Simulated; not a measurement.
A computed series for Fe: thickness series

The reference is Fe in the hcp (Mg type) structure (space group P6_3/mmc, No. 194; non-magnetic; a cell from a computed database, its experimental status unchecked).

```
Fe
1.0
    2.42886     0.00000     0.00000
   -1.21443     2.10346     0.00000
    0.00000     0.00000     3.84158
Fe
2
Direct
  0.33333   0.66667   0.25000
  0.66667   0.33333   0.75000
```

Cartesian axes are those of the cell as printed.

Free-standing slabs (1 atom(s) a layer) normal to the z axis with 15 Å of vacuum; in-plane cell held at bulk.

Calculations: PBEsol, scalar-relativistic without spin-orbit coupling.

Notes on the quantities. excess energy per area of both faces: slab less bulk energy over the cell's area: twice a surface energy; uncertain by up to 0.2 J/m²; layer's space group: with vacuum.

| change | thickness between the outermost nuclei | excess energy per area of both faces | shortest interatomic distance | layer's space group |
|---|---|---|---|---|
| base | – | – | 2.378 Å | – |
| 1 layer | – | – | 2.429 Å | P6/mmm (No. 191) |
| 2 layers | 1.79 Å | 6.4 J/m² | 2.273 Å | P-3m1 (No. 164) |
| 3 layers | 3.72 Å | 6.6 J/m² | 2.329 Å | P-6m2 (No. 187) |
| 4 layers | 5.65 Å | 6.8 J/m² | 2.329 Å | P-3m1 (No. 164) |
| 5 layers | 7.58 Å | 6.8 J/m² | 2.322 Å | P-6m2 (No. 187) |
| 6 layers | 9.48 Å | 6.7 J/m² | 2.321 Å | P-3m1 (No. 164) |
| 7 layers | 11.41 Å | 6.7 J/m² | 2.324 Å | P-6m2 (No. 187) |

The excess energy carries the mismatch between the slab's and the bulk's meshes. Whether these cells are dynamically stable was not tested. Starting moments died away, wholly or in part, for the base; another magnetic solution may exist. All final runs are without spin polarisation. Fe has a high density of states at the Fermi level and may be magnetic at this level. This is not the structure that Fe has at room temperature and ambient pressure.
